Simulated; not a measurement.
Base system: SiC in the zinc blende structure (space group F-43m, No. 216; a = 4.380 Å). Axes: x, y, z lie along the cube axes.

Structures relaxed with Kohn–Sham DFT with the PBE functional, run with PAW and 420 eV plane waves, without spin-orbit coupling.

Base:

Simulated powder pattern, Cu Kα1, λ = 1.54056 Å (kinematic, ideal powder, no thermal factors, no anomalous dispersion; the 8 strongest lines at most, above 2 %, up to 2θ = 90°):

```json
[
 {"2θ (°)": "35.47", "I/Imax (%)": "100", "hkl": "(111)"},
 {"2θ (°)": "41.19", "I/Imax (%)": "18", "hkl": "(200)"},
 {"2θ (°)": "59.66", "I/Imax (%)": "46", "hkl": "(220)"},
 {"2θ (°)": "71.37", "I/Imax (%)": "35", "hkl": "(311)"},
 {"2θ (°)": "75.07", "I/Imax (%)": "5.0", "hkl": "(222)"},
 {"2θ (°)": "89.42", "I/Imax (%)": "7.5", "hkl": "(400)"}
]
```

Now apply this change: tensile biaxial strain of 1.50 % in the plane normal to [110], as in epitaxy on a mismatched substrate; the out-of-plane cell vector and the atoms relax.

After the change:

Simulated powder pattern, Cu Kα1, λ = 1.54056 Å (kinematic, ideal powder, no thermal factors, no anomalous dispersion; the 8 strongest lines at most, above 2 %, up to 2θ = 90°):

```json
[
 {"2θ (°)": "34.93", "d (Å)": "2.567", "I/Imax (%)": "100", "hkl": "(011)"},
 {"2θ (°)": "35.39", "d (Å)": "2.534", "I/Imax (%)": "97", "hkl": "(101)"},
 {"2θ (°)": "40.96", "d (Å)": "2.202", "I/Imax (%)": "23", "hkl": "(110)"},
 {"2θ (°)": "58.69", "d (Å)": "1.572", "I/Imax (%)": "16", "hkl": "(020)"},
 {"2θ (°)": "59.00", "d (Å)": "1.564", "I/Imax (%)": "61", "hkl": "(112)"},
 {"2θ (°)": "59.92", "d (Å)": "1.542", "I/Imax (%)": "15", "hkl": "(200)"},
 {"2θ (°)": "70.44", "d (Å)": "1.336", "I/Imax (%)": "35", "hkl": "(121)"},
 {"2θ (°)": "71.28", "d (Å)": "1.322", "I/Imax (%)": "22", "hkl": "(211)"}
]
```

The indices refer to each structure's own conventional cell; one index is shown for lines that coincide. The space group is now Imm2 (No. 44).

A biaxial case was relaxed in a doubled cell and then solved in the primitive one. Stability against distortions was not tested.
